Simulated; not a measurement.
AlSb under load (space group Imm2), PBEsol with spin-orbit coupling, rigid bands. Condition of this run: uniaxial stress along [110] of -1 GPa (compression positive) (the target of the relaxation). Band gap 0.83 eV, N_c = 1.73e19 cm⁻³ and N_v = 5.08e18 cm⁻³ at 300 K, conductivity masses along x (a = (0.02, 3.10, 3.06) Å; b = (3.10, 0.02, 3.06) Å; c = (3.12, 3.12, 0.00) Å) of 0.257 mₑ (electrons) and 0.355 mₑ (holes). Take k_BT = 0.02585 eV.

Find the intrinsic carrier density and the intrinsic Fermi level.

n_i = √(N_c N_v) exp(−E_g/2k_BT) = 9.37e18 × exp(−16.05) = 1.0e12 cm⁻³. The level lies (k_BT/2) ln(N_v/N_c) = -16 meV from mid-gap (positive towards the conduction band). Each 0.1 eV added to the gap lowers n_i by a factor of 6.9.

What thermal injection velocity √(2k_BT/πm) limits a ballistic channel along the direction named?

1.06e7 cm/s for electrons and 9.03e6 cm/s for holes, a ratio of √(m_h/m_e) = 1.18, for dilute carriers.

What built-in voltage has an abrupt junction with N_A = 1e16 and N_D = 1e17 cm⁻³, all dopants ionised?

V_bi = E_g/e − (k_BT/e) ln(N_c N_v/(N_A N_D)) = 0.83 − 0.02585 × 11.38 = 0.54 V, for the computed gap.

Rigid bands with the computed gap; masses take one relaxation time for all states.
